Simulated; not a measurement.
**Effect of biaxial strain +2.00 %, plane normal [001], relaxed out of plane on Ge**

Start from Ge in the diamond structure (space group Fd-3m, No. 227; a = 5.762 Å). Axes: x, y, z lie along the cube axes.

It is then changed as follows: tensile biaxial strain of 2.00 % in the plane normal to [001], as in epitaxy on a mismatched substrate; the out-of-plane cell vector and the atoms relax.

Calculations: PBE (plane waves to 420 eV, PAW, spin-orbit coupling left out). Γ-centred 14×14×14 mesh, Fermi–Dirac width 0.05 eV.

```tsv
quantity	base	changed	shift
volume per atom	23.91 Å³	24.52 Å³	+0.61 Å³
space group	Fd-3m (No. 227)	I4_1/amd (No. 141)	–
shortest interatomic distance	2.495 Å	2.517 Å	+0.022 Å
energy relative to the base (free energy F)	0 meV/atom	+6.4 meV/atom	+6.4 meV/atom
band gap	zero	zero	–
out-of-plane strain (rough)	–	-1.43 %	–
mean in-plane stress (compression positive) (rough)	–	-2.1 GPa	–
```

Without a gap, meshes like the base's 14×14×14 leave anisotropic stresses uncertain by several tenths of a GPa, and small strain energies with them. Stability against distortions was not tested. A zero or small gap of Ge can be the functional's error rather than a property of the material.

The program is a code for electronic structure.
